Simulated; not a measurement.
Subject: the reaction energy. Reaction: GeO2 (quartz type) + Ge (diamond) → 2 GeO (gas). Negative: the products are lower in energy.

GeO2 (quartz type, P3₂21), 9 atoms in the cell, k-point mesh 12×12×6 on the run's own vectors.
```cif
data_Ge3O6
_chemical_formula_sum 'Ge3 O6'
_space_group_name_H-M_alt 'P 1'
_space_group_IT_number 1
_cell_length_a 5.09178
_cell_length_b 5.09178
_cell_length_c 5.76853
_cell_angle_alpha 90.000
_cell_angle_beta 90.000
_cell_angle_gamma 120.000
loop_
_space_group_symop_operation_xyz
  'x, y, z'
loop_
_atom_site_label
_atom_site_type_symbol
_atom_site_fract_x
_atom_site_fract_y
_atom_site_fract_z
_atom_site_occupancy
Ge1 Ge 0.54446 0.54446 0.50000 1
Ge2 Ge 0.45554 0.00000 0.16667 1
Ge3 Ge 0.00000 0.45554 0.83333 1
O1 O 0.29835 0.39720 0.74200 1
O2 O 0.60280 0.90114 0.40867 1
O3 O 0.09886 0.70165 0.07533 1
O4 O 0.39720 0.29835 0.25800 1
O5 O 0.90114 0.60280 0.59133 1
O6 O 0.70165 0.09886 0.92467 1
```

Ge (diamond, Fd-3m), 2 atoms in the cell, k-point mesh 10×10×10 on the run's own vectors. Conventional cell: a = 5.7620 Å, b = 5.7620 Å, c = 5.7620 Å, α = 90.00°, β = 90.00°, γ = 90.00°.

An isolated GeO molecule (singlet) in a box of 11 × 11 × 14 Å.

Plane-wave PAW calculations with the program, its PAW set soft_1, cutoff 420 eV, 500 eV for r2SCAN. The structures are at rest with PBE; other levels are single points on them. HSE06 runs on coarser k-point meshes, mended by the PBE difference between the two meshes. Neutral cells; Fermi-Dirac smearing of at most 0.05 eV in the solids, energies taken to zero width. The lattices are those relaxed with PBE, so at other levels the solids can be strained, which adds to the spread. A dispersion term (D3(BJ), or D4 for r2SCAN) was computed beside these levels and is taken off wherever the name lacks it. Static lattices, no vibrational contributions. The structures are the rest points that the relaxations reached, not proven lowest.

Q: What is the computed value (HSE06)?

A: 4.69 eV, for GeO2 (quartz type) + Ge (diamond) → 2 GeO (gas).

Q: What does r2SCAN give on the same structures, and how far is it from HSE06?

A: 
```tsv
Functional	value (eV)	less HSE06
r2SCAN	4.82	0.13
```

These two levels differ by 0.13 eV (HSE06 4.69, r2SCAN 4.82). PBE is not compared here, so this is not the spread over functionals in general.
